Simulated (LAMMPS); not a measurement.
Size series of Si (diamond structure), shape wire, heated in steps.

Computed with classical MD, pair style tersoff/mod/c, file Si.tersoff.modc; code LAMMPS.

### Question
Order these cases (atoms: 1110; 534; 150) by energy above bulk at 0 K, lowest first. The wires are bare and taken before heating, which lets the surfaces of the two thinner ones rearrange to lower energy.

### Answer
1110 (0.314 eV/atom), 534 (0.482 eV/atom), 150 (0.748 eV/atom)

Caution (2 of the 3 rows): the potential energy dips on heating as the particle rearranges, so no melting point is read from it.
